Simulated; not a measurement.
wurtzite GaN, (0001) cell, strained to AlN -3.0% (held in plane at the lattice of AlN strained by -3 %): strain -5.65 and -5.65 % in plane, +2.64 % along the normal after relaxing.

```xyz
4
Lattice="3.0363 0.0000 0.0000 -1.5181 2.6295 0.0000 0.0000 0.0000 5.3820" Properties=species:S:1:pos:R:3 pbc="T T T"
Ga     0.0000     1.7530     0.0386
N      0.0000     1.7530     1.9850
Ga     1.5181     0.8765     2.7296
N      1.5181     0.8765     4.6760
```

Methods: PBE (plane waves to 420 eV, PAW); r2SCAN (plane waves to 500 eV, PAW); PBE with spin-orbit coupling (plane waves to 420 eV, PAW); HSE06 (plane waves to 420 eV, PAW); HSE06 with spin-orbit coupling (plane waves to 420 eV, PAW). Geometries and values that name no level are of the first. Values not marked SOC have no spin–orbit coupling; PBE gaps are too small against experiment. Its k-point mesh 12×12×6, Fermi–Dirac width 0.01 eV. HSE06 ran on meshes of its own (9×9×4, 6×6×3); its edges and gaps are taken over the mesh and over extra points off it, mostly where PBE has its edges.

All levels ran on one geometry.

```json
[
 {"level": "PBE", "mesh": "12×12×6", "gap (eV)": "1.73", "valence edge over the mean potential (eV)": "5.27", "conduction edge (eV)": "7.00"},
 {"level": "r2SCAN", "mesh": "12×12×6", "gap (eV)": "2.14", "valence edge over the mean potential (eV)": "5.00", "conduction edge (eV)": "7.14"},
 {"level": "HSE06", "mesh": "9×9×4", "gap (eV)": "3.02", "valence edge over the mean potential (eV)": "4.41", "conduction edge (eV)": "7.43"},
 {"level": "PBE+SOC", "mesh": "12×12×6", "gap (eV)": "1.73", "valence edge over the mean potential (eV)": "5.27", "conduction edge (eV)": "7.00"},
 {"level": "HSE06+SOC", "mesh": "6×6×3", "gap (eV)": "3.02", "valence edge over the mean potential (eV)": "4.42", "conduction edge (eV)": "7.44"}
]
```
